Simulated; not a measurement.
**H on the (100) surface of silicon (p(2x2) alternately buckled dimers; a constructed slab, bottom: dihydride, held), one in a cell of 60 Å², started at the site 'bridge Si-Si (span 3.9 Å)'**

The numbers are results of PBE (plane waves to 420 eV, PAW), not measurements.

Set-up: 41 atoms, 10.6 Å thick at the start with caps and adatoms under the adsorbate (thin: gaps and levels are the slab's own); mesh 3x3x1; 0.01 eV smearing; dipole correction on; 20 atoms held, the rest relaxed; no symmetry held; spin-polarised, ending with about 0.3 μB a cell, a value that depends on the mesh; orders that need a larger cell were not tried, no spin-orbit, no U, no dispersion correction. The slab shows no gap over 0.04 eV on its mesh. At the end it is bonded to Si. In PBE it is, or lies within 0.03 eV of, the lowest of the starts that converged.

```
Item                                                                                                                                                              Result
--------------------------------------------------------------------------------------  --------------------------------------------------------------------------------
adsorption energy against ½ H2(g)                                                                                                                               -0.71 eV
work function of the top face                                                                                                                                    4.42 eV
change of the step from the bottom to the top vacuum level, against the clean slab                                                                              -0.17 eV
energy released by relaxation                                                                                                                                    2.25 eV
height of the binding atom over the mean of the host atoms within 0.3 Å of the top one                                                                           1.307 Å
nearest host atoms of the binding atom                                                                                          Si at 1.50 Å, Si at 3.25 Å, Si at 3.26 Å
largest move of a host atom                                                                                                                                       0.38 Å
caution                                                                                 the clean host was not checked against rearrangement in a larger or rattled cell
note                                                                                                     in the relaxation the adsorbate left its starting site by 2.0 Å
cost                                                                                                                              about 50 core-minutes (a rough figure)
```

A negative adsorption energy means that the adsorbate is more stable on the surface than in its reference.
